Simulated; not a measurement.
Start from AlAs in the zinc blende structure (space group F-43m, No. 216).

```cif
data_Al4As4
_chemical_formula_sum 'As4 Al4'
_space_group_name_H-M_alt 'F-43m'
_space_group_IT_number 216
_space_group_name_Hall 'F -4 2 3'
_cell_length_a 5.67797
_cell_length_b 5.67797
_cell_length_c 5.67797
_cell_angle_alpha 90.000
_cell_angle_beta 90.000
_cell_angle_gamma 90.000
loop_
_atom_site_label
_atom_site_type_symbol
_atom_site_symmetry_multiplicity
_atom_site_Wyckoff_symbol
_atom_site_fract_x
_atom_site_fract_y
_atom_site_fract_z
_atom_site_occupancy
As1 As 4 c 0.25000 0.25000 0.25000 1
Al1 Al 4 a 0.00000 0.00000 0.00000 1
```
(The calculation used a cell of 2 atoms; values per cell refer to that cell.)

Method: r2SCAN (plane waves to 500 eV, PAW, no spin-orbit coupling).

For the base:

```
Quantity            Value
---------------  --------
Band gap          1.82 eV
Volume per atom  22.88 Å³
```

Now apply this change: a negative pressure, −1 GPa.

How does this affect the band gap and volume per atom?

The band gap increases by 0.020 eV (1.82 eV → 1.83 eV); the volume per atom increases by 0.31 Å³ to 23.19 Å³.

Load acts through the strain it causes; cell and atoms are relaxed under it. Gaps are read on the SCF mesh and a high-symmetry path. Whether these cells are dynamically stable was not tested.

The program is a quantum-chemistry and plane-wave code.
